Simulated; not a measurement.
Yb in the fcc (Cu type) structure (space group Fm-3m, No. 225)

```
CELL_PARAMETERS angstrom
      0.00000     2.53455     2.53455
      2.53455     0.00000     2.53455
      2.53455     2.53455     0.00000
ATOMIC_POSITIONS crystal
  Yb 0.00000 0.00000 0.00000
```

Level of theory: PBEsol/PAW, without spin-orbit coupling. Γ-centred 16×16×16 mesh, Fermi–Dirac width 0.05 eV.

| Quantity | Value |
|---|---|
| Volume per atom | 32.56 Å³ |
| Density | 8.82 g/cm³ |
| Band gap | zero |
| Total energy | -13676.505 eV/atom (σ→0; compares only within this code and set-up) |

The state of the 4f shell was not checked for lower solutions. Stability against distortions was not tested. Seeded moments were not kept for the base. All final runs are without spin polarisation.
